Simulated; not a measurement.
## A computed series for BaZrO3: pressure series

Start from BaZrO$_{3}$ in the cubic perovskite structure (space group Pm-3m, No. 221; a = 4.227 Å).

Cell and atoms are relaxed at each pressure.

Method: plane-wave PAW DFT at the PBE level (unnamed code 420 eV), scalar-relativistic without spin-orbit coupling, earlier PAW set.

Q: Only one of these has a direct gap. Which?
(A) pressure −1 GPa
(B) pressure −2 GPa
(C) pressure 100 GPa

A: C, pressure 100 GPa. Computed: pressure −2 GPa: indirect, R → Γ; pressure −1 GPa: indirect, R → Γ; pressure 100 GPa: direct at Γ

Load acts through the strain it causes; cell and atoms are relaxed under it. Whether these cells are dynamically stable was not tested. No other phases were tried under pressure.
